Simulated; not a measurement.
Ir, response to strain

Consider Ir in the fcc (Cu type) structure (space group Fm-3m, No. 225; a = 3.8716 Å; relaxed with 0.1 eV smearing). Axes: x, y, z lie along the cube axes.

Strains are applied to the cell and any free atomic positions relax; under biaxial strain the out-of-plane vector relaxes too.

The values are results of PBE (PAW; 420 eV plane waves; no spin-orbit coupling), not measurements.

```json
[
 {"biaxial strain, plane normal [001], relaxed out of plane (%)": "-3", "out-of-plane strain (%)": "2.46"},
 {"biaxial strain, plane normal [001], relaxed out of plane (%)": "-2.5", "out-of-plane strain (%)": "2.03"},
 {"biaxial strain, plane normal [001], relaxed out of plane (%)": "-2", "out-of-plane strain (%)": "?"},
 {"biaxial strain, plane normal [001], relaxed out of plane (%)": "-1.5", "out-of-plane strain (%)": "1.20"},
 {"biaxial strain, plane normal [001], relaxed out of plane (%)": "-1", "out-of-plane strain (%)": "0.80"},
 {"biaxial strain, plane normal [001], relaxed out of plane (%)": "-0.5", "out-of-plane strain (%)": "0.40"},
 {"biaxial strain, plane normal [001], relaxed out of plane (%)": "0", "out-of-plane strain (%)": "0.00"}
]
```

### Question
Fit ε⊥ = −νε + γε² (strains in %) to the rows shown and predict the withheld row.

### Answer
Least squares on the printed values gives ν = 0.79 (the biaxial Poisson response) and γ = 0.011 (largest residual 0.00 %); this predicts 1.62 %, and the run gives 1.61 %, in agreement.

Whether these cells are dynamically stable was not tested. All final runs are without spin polarisation.
